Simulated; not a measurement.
# Response to strain in InP

The parent structure is InP in the zinc blende structure (space group F-43m, No. 216; a = 5.960 Å). Axes: x, y, z lie along the cube axes.

Strains are applied to the cell and any free atomic positions relax; under biaxial strain the out-of-plane vector relaxes too.

All numbers come from DFT with PBE, PAW potentials and a 420 eV plane-wave cutoff, without spin-orbit coupling, earlier PAW set.

Candidates:
(a) isotropic strain −1.21 %
(b) uniaxial strain ε_yy = +3.36 %
(c) biaxial strain −0.72 %, plane normal [001], relaxed out of plane
(d) uniaxial strain ε_zz = −1.40 %
(e) isotropic strain −2.14 %

For the base:

The band gap is 0.44 eV.

**Question.** Order them by band gap, highest first.

**Answer.** (e) isotropic strain −2.14 % (0.79 eV), (a) isotropic strain −1.21 % (0.64 eV), (d) uniaxial strain ε_zz = −1.40 % (0.47 eV), (c) biaxial strain −0.72 %, plane normal [001], relaxed out of plane (0.45 eV), (b) uniaxial strain ε_yy = +3.36 % (0.20 eV)

Whether these cells are dynamically stable was not tested. The zero or small gap of InP under uniaxial strain ε_yy = +3.36 % can change with the level of theory.
